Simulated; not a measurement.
MoSe2, alloy series

The reference is MoSe₂ in the 2H-MoS2 type structure (space group P6_3/mmc, No. 194; a = 3.305 Å, c = 13.091 Å; layered, stacked along the Cartesian z axis).

The other end (x = 1) is MoS₂ (space group P6_3/mmc, No. 194; layered, stacked along the Cartesian z axis): 18.07 Å³/atom, gap 1.01 eV.

S replaces a fraction x of Se; each row is one arrangement (x, atoms in the cell, starting space group or random), fully relaxed.

The values are results of plane-wave PAW DFT at the r2SCAN+rVV10 level (unnamed code 500 eV), no SOC, earlier PAW set, not measurements.

Notes on the quantities. deviation of the volume from the linear: Vegard-type) interpolation.

```json
[
 {"change": "base", "mixing energy": "–", "density": "6.81 g/cm³", "band gap": "0.98 eV", "deviation of the volume from the linear": "–"},
 {"change": "x(S) = 0.25, 12 atoms, Pmm2", "mixing energy": "+4 meV/atom", "density": "6.37 g/cm³", "band gap": "0.87 eV", "deviation of the volume from the linear": "+0.1 %"},
 {"change": "x(S) = 0.375, 12 atoms, P3m1", "mixing energy": "+9 meV/atom", "density": "6.16 g/cm³", "band gap": "0.50 eV", "deviation of the volume from the linear": "-0.2 %"},
 {"change": "x(S) = 0.5, 12 atoms, Pm", "mixing energy": "+5 meV/atom", "density": "5.91 g/cm³", "band gap": "0.88 eV", "deviation of the volume from the linear": "+0.1 %"},
 {"change": "x(S) = 0.625, 12 atoms, Pm", "mixing energy": "+8 meV/atom", "density": "5.68 g/cm³", "band gap": "0.75 eV", "deviation of the volume from the linear": "-0.1 %"}
]
```

These are small ordered cells, not random alloys; other orderings at the same x differ. No phonon test of stability was made.
